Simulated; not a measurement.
## MgSe: energy against strain

MgSe (rock salt, Fm-3m, 20.485 Å³/atom at rest, cube axes along x, y and z) under a strain ε along a cube axis (axis z), the other axes held. r2SCAN in a plane-wave DFT program (PAW, default set), 500 eV, 10×10×10 Γ-centred mesh, Fermi-Dirac smearing 0.05 eV; ions are relaxed within the symmetry of each cell.

Here s stands for strain and y for E less E0.

| strain (%) | E less E0 (meV/atom) |
|---|---|
| -1.50 | 1.88 |
| -1.00 | 0.82 |
| -0.50 | 0.20 |
| 0.00 | 0.00 |
| 0.50 | 0.20 |
| 1.00 | 0.78 |
| 1.50 | 1.71 |
| 3.00 | ? |

Question: Using a parabola, estimate the missing y at s = 3.00 from the other rows, showing the fit.

Answer: Least squares gives y = 0.001 - 0.0421·s + 0.7976·s². Residuals (row less fit): 0.021, -0.021, -0.021, -0.001, 0.021, 0.024, -0.022; standard error 0.027 (degrees of freedom: 4). Twice the quadratic coefficient over the volume, 2 × 0.7976 meV × 10⁴ × 0.1602 / 20.485 Å³, is the elastic constant C11 = 125 ± 1.8 GPa. At the withheld row, y = 0.001 - 0.0421 × 3.0 + 0.7976 × 3.0² = 7.053 meV/atom. The calculation gives 6.41 meV/atom, 0.643 meV/atom below the prediction (10.0 % of the range of y in the table). The row lies outside the fitted rows, so this is an extrapolation. From the scatter of the fitted rows alone, a prediction at this place has a standard error of 0.102 meV/atom, so the miss is 6.3 times that.

One order more, fitted to all 13 runs of the series, follows each within 0.01, so the miss is the next term of a smooth law. Rows are the converged runs of the series near zero and its far end; series whose fitted rows scatter by over a few per cent of the range, as at a crossing or softening among them, aren't shown in this form. Most that stay on the fit to the last digits aren't either.
